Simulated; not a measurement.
## Short convergence ladders for LaS (Cmce, 8 atoms in the cell)

```yaml
crystal:
  lattice:
    - [2.89773, -2.90054, 0.00000]
    - [2.89773, 2.90054, 0.00000]
    - [0.00000, 0.00000, 18.10570]
  atoms:
    - { symbol: La, position: [0.82443, 0.17557, 0.17858] }
    - { symbol: La, position: [0.17557, 0.82443, 0.82142] }
    - { symbol: La, position: [0.67557, 0.32443, 0.67858] }
    - { symbol: La, position: [0.32443, 0.67557, 0.32142] }
    - { symbol: S, position: [0.32452, 0.67548, 0.15889] }
    - { symbol: S, position: [0.67548, 0.32452, 0.84111] }
    - { symbol: S, position: [0.17548, 0.82452, 0.65889] }
    - { symbol: S, position: [0.82452, 0.17548, 0.34111] }
```

This cell is a hypothetical stack of widely separated LaS double layers, not the rock-salt structure of real LaS.

Base method: LDA (PW92), default PAW files made with PBE (plane waves).

Base settings: basis.ecutwfc = 420 eV; kpoints.mp_grid.grid = 7 7 1; hamiltonian.xc = lda; hamiltonian.pseudopotentials = {kind: paw} (the program's default PAW files); scf.occupations.method = fermi_dirac; scf.occupations.width = 0.1 eV.

Core times come from one kind of shared machine, to one figure; runs under 30 s give none.

**Zone-centre phonons against the cutoff**

In this ladder: phonons.method = dfpt.

The mesh stays at the base's, so the ladder's end is converged at best in this setting alone.

Frequencies are those of the unrelaxed cell, without the LO-TO term of polar crystals.

Only quantities that move along the ladder and can be compared are tabulated.

```csv
basis.ecutwfc,highest zone-centre frequency (cm⁻¹),lowest optical frequency (cm⁻¹),core time / last (rough)
210 eV,251.1,2.2,0.1
295 eV,235.9,3.8,0.2
420 eV,236.4,3.8,0.2
630 eV,236.4,3.8,1
```

Coarsest basis.ecutwfc that holds the highest zone-centre frequency within 1 cm⁻¹ of the last step, with all finer ones: 295 eV, at about 0.2 of the last step's time; the step before is off by 15 cm⁻¹.

Coarsest basis.ecutwfc that holds the lowest optical frequency within 1 cm⁻¹ of the last step, with all finer ones: 295 eV, at about 0.2 of the last step's time; the step before is off by 1.5 cm⁻¹.

**Zone-centre phonons against the mesh**

In this ladder: phonons.method = dfpt.

Frequencies are those of the unrelaxed cell, without the LO-TO term of polar crystals.

Only quantities that move along the ladder and can be compared are tabulated.

```tsv
kpoints.mp_grid.grid	highest zone-centre frequency (cm⁻¹)	core time / last (rough)
2 2 1	270.7	0.1
4 4 1	235.9	0.3
6 6 2	237.5	0.4
8 8 2	236.6	1
```

Coarsest kpoints.mp_grid.grid that holds the highest zone-centre frequency within 10 cm⁻¹ of the last step, with all finer ones: 4 4 1, at about 0.3 of the last step's time; the step before is off by 34 cm⁻¹.

**The force threshold of a relaxation**

On LaS (Cm, 8 atoms in the cell): one atom moved by 0.15 angstrom.

In this ladder: relax = atoms.

The mesh stays at the base's, so the ladder's end is converged at best in this setting alone.

Only quantities that move along the ladder and can be compared are tabulated.

```tsv
relax.f_tol	free energy less the last step's (meV/atom)	largest force left (eV/Å)	relaxation steps	core time / last (rough)
0.2 eV/Å	193.75	0.0298	3	0.2
0.05 eV/Å	193.75	0.0302	4	0.1
0.02 eV/Å	0.02	0.0139	17	0.8
0.001 eV/Å	0.00	0.0003	20	1
```

Coarsest relax.f_tol that holds the free energy within 1 meV/atom of the last step, with all finer ones: 0.02 eV/Å; the step before is off by 190 meV/atom.

Two neighbours can agree and both be off: 0.2 eV/Å and 0.05 eV/Å differ by 0.00 meV/atom in the free energy, yet lie about 190 meV/atom from the last step. A drop this large after forces this small points to a rearrangement of the open layered structure inside its fixed cell, not just the return of the moved atom.

On the base run: the starting cell comes from a database of computed structures (which also holds hypothetical and non-ambient phases and stackings), without a prior relaxation at this level. Its lattice was rescaled by up to half a per cent. In the base run, with a pressure of about -4 GPa the cell is away from its equilibrium volume at this level. Without a gap this mesh is coarse (it stands for a supercell whose shortest vector is 18 Å).

Keys are those of the program.
